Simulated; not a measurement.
## Lattice thermal conductivity of fcc (Cu type) Ca

Method: a three-phonon Boltzmann calculation with natural isotopes; PBEsol density-functional theory (plane waves, PAW); third-order constants from a 27-atom supercell out to 5.8 Å, harmonic mesh 6×6×6, k mesh 12×12×12, scattering mesh 15×15×15. This is the lattice part alone, without phonon-electron scattering, which would lower it where carriers are present.

| T (K) | κ (W/m/K) | κ, relaxation time | coherences (mean) |
|---|---|---|---|
| 100 | 25 | 15 | 0.027 |
| 150 | 18 | 11 | 0.038 |
| 200 | 14 | 8.7 | 0.044 |
| 250 | 12 | 7.1 | 0.049 |
| 300 | 10 | 6.0 | 0.052 |
| 400 | 7.7 | 4.6 | 0.056 |
| 500 | 6.3 | 3.7 | 0.060 |
| 600 | 5.3 | 3.1 | 0.063 |
| 800 | 4.0 | 2.4 | 0.067 |

* **mean free path below which half of κ is carried at 300 K**: 11 nm
* **highest phonon frequency**: 5.1 THz
* **exponent n of κ ∝ T⁻ⁿ above 300 K**: 0.93

Supercell, cutoff and meshes were set by a common rule and not converged for this crystal in particular.

No phase change or melting is allowed for: the numbers belong to this structure as given.

The program is an electronic-structure code.
